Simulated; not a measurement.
Worked sum: energy of the reaction between neutral defects in KCl (rock salt, Fm-3m)

We look at the energy of the reaction between neutral defects in KCl (rock salt, Fm-3m). Reaction: 2 cell C → cell A + cell B. The sign is products less reactants.

A: a supercell of 64 sites of KCl (rock salt, Fm-3m) with one empty Cl site amid 6 K; an odd number of electrons; spin state with PBE: net moment 1.0 μB a cell.

B: a supercell of 64 sites of KCl (rock salt, Fm-3m) with three empty Cl sites amid 6 K; the closest two of these centres are 4.5 Å apart, the farthest 4.5 Å; an odd number of electrons; spin state with PBE: net moment 1.0 μB a cell.

C: a supercell of 64 sites of KCl (rock salt, Fm-3m) with two empty Cl sites amid 6 K; the closest two of these centres are 4.5 Å apart; spin state with PBE: net moment 0.0 μB a cell, from local moments that cancel (a broken-symmetry, open-shell state, not a closed-shell singlet).

The program with PAW potentials; structures come from PBE relaxations, nuclei static, no net charge. The program runs with its default PAW set. Larger cells are relaxed from a start prepared with the learned potential CHGNet, on a coarser mesh till forces fall under 0.03 eV/Å, which some starts already meet. A dispersion term (D3(BJ), or D4 for r2SCAN) was computed beside these levels and is taken off wherever the name lacks it. Space groups of crystals are read within 0.01 Å. No search over spin orders was made beyond those shown. Cell A has symmetry Pm-3m within 0.02 Å and got no random move, so less symmetric positions, which may lie lower, weren't tried. Cell B has symmetry Cm within 0.02 Å and got no random move, so less symmetric positions, which may lie lower, weren't tried.

Total energies of the cells in eV, at zero smearing width. They compare only within one column; the weights balance every element.

| cell | atoms | weight | PBE |
|---|---|---|---|
| A: KCl:V_Cl | 63 | +1 | -82795.30545 |
| B: KCl:3 V_Cl | 61 | +1 | -80627.73315 |
| C: KCl:2 V_Cl | 62 | −2 | -81711.54763 |

PBE: (-82795.30545) + (-80627.73315) − 2 × (-81711.54763) = 0.057 eV.

What follows from the PBE value: Per mole of the reaction as written, 0.057 eV × 96.485 = 5.5 kJ.
